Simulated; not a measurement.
Start from HgS (space group P3_221, No. 154; a = 4.140 Å, c = 9.409 Å; made of chains). Axes: x lies along a and z along c of the hexagonal cell.

The change: tensile biaxial strain of 4.78 % in the plane normal to [001], as in epitaxy on a mismatched substrate; the out-of-plane cell vector and the atoms relax.

Levels (PAW, earlier PAW set): PBEsol (420 eV, no spin-orbit coupling); PBEsol+SOC (420 eV, with spin-orbit coupling).

The geometry is relaxed with PBEsol.

| Property | Value |
|---|---|
| PBEsol gap character | indirect, k = (0, 0.111, -1/4) in the run's primitive reciprocal basis → Γ |
| PBEsol pressure | -8.0 kbar |
| PBEsol electron mass | 0.43 mₑ out of plane, 1.5 mₑ in plane (at Γ) |
| PBEsol band gap | 1.58 eV |

With PBEsol+SOC at the same geometry, the gap character becomes indirect, A–L (10 % along) → Γ (PBEsol: indirect, k = (0, 0.111, -1/4) in the run's primitive reciprocal basis → Γ); the pressure falls by 5.5 kbar to -13.5 kbar (more tension); the electron mass changes from 0.43 mₑ out of plane, 1.5 mₑ in plane (at Γ) to 0.44 mₑ out of plane, 1.6 mₑ in plane (at Γ); the band gap falls by 0.02 eV, from 1.58 eV to 1.56 eV.

Single points use the geometry relaxed with PBEsol. The spin-orbit shifts are approximate. With Hg present, leaving out spin-orbit coupling can change the band edges. Masses are band curvatures over ±0.01 Å⁻¹ around the edge. Stability against distortions was not tested. No dispersion term is included in the PBEsol runs.
